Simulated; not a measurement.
## TiPt (Pm-3m, No. 221; start mp-11552): properties by level of theory

| level (code) | equilibrium lattice constant a (Å) | enthalpy of formation (eV/atom) |
|---|---|---|
| LDA | 3.115 | -0.796 |
| PBE | 3.181 | -0.783 |
| PBEsol | 3.141 | -0.784 |

Caveats: the relaxation could not lower the start's symmetry, so the cell can be a saddle point above a distorted one (LDA, PBE, PBEsol). The program's density-functional and Hartree–Fock values are scalar-relativistic unless marked +SOC, with PAW data made under PBE.

Static lattice: no zero-point or thermal effects.

A start named mp-… is a Materials Project structure, which can be a computed phase never made.

The program is a quantum-chemistry and plane-wave code.
